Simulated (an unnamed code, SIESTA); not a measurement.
SrO₃ (Pmc2_1, 8 atoms in the cell) computed with different codes at matched settings

Self-consistent single point, started with zero moments and non-magnetic at the end in both codes. No magnetic start was tried, so a magnetic state may lie lower.

```
CELL_PARAMETERS angstrom
      3.76218     0.00000     0.00000
      0.00000     4.77969     0.00000
      0.00000     0.00000     6.04581
ATOMIC_POSITIONS crystal
  Sr 0.50000 0.29082 0.00747
  Sr 0.50000 0.70918 0.50747
  O  0.50000 0.19994 0.60338
  O  0.50000 0.80006 0.10338
  O  0.00000 0.81763 0.99395
  O  0.00000 0.18237 0.49395
  O  0.00000 0.37449 0.32300
  O  0.00000 0.62551 0.82300
```

Shared settings, as the unnamed code writes them: kpoints.mp_grid.grid = 6 5 4; magnetization.spin_orbit = true; scf.occupations.method = fermi_dirac; scf.occupations.width = 0.02 eV. Potentials and cutoffs stand in the table.

```csv
code,model,pressure (GPa),largest force (eV/Å),cutoff
SIESTA,"GGA PBEsol with spin-orbit coupling, numerical atomic orbitals TZP, PseudoDojo PBEsol fully relativistic norm-conserving potentials (rewritten from UPF to PSML)",–,0.491,grid 300 Ry
unnamed code,"PBEsol with spin-orbit coupling, PAW files made with PBE",-3.51,0.541,420 eV
```

Size of the force on each atom (eV/Å): Sizes of forces hide their directions.

```json
[
 {"code": "SIESTA", "Sr1": "0.168", "Sr2": "0.168", "O3": "0.491", "O4": "0.491", "O5": "0.239", "O6": "0.239", "O7": "0.281", "O8": "0.281"},
 {"code": "unnamed code", "Sr1": "0.053", "Sr2": "0.053", "O3": "0.127", "O4": "0.127", "O5": "0.487", "O6": "0.487", "O7": "0.541", "O8": "0.541"}
]
```

A dash marks a value that a program does not give, or that is left out as unsure. The unnamed code's pressure is given without the Pulay correction for the finite cutoff; with it, it is -3.07 GPa.

No clean gap comes from SIESTA and the unnamed code: levels at the Fermi energy touch, overlap or are partly filled at this smearing.

The largest forces lie within 0.050 eV/Å of each other, but this is no sign of agreement: SIESTA has its largest on O3 and O4, the unnamed code on O7 and O8, and the forces on single atoms differ by much more.

SIESTA uses small atom-centred bases, whose incompleteness enters pressures, forces and empty levels differently from a plane-wave cutoff.

The starting cell comes from a database of computed structures (which also holds hypothetical and non-ambient phases and stackings), without a prior relaxation at this level. Its lattice was rescaled by a random factor within 2.5 % of one.

Keys are those of the unnamed code.
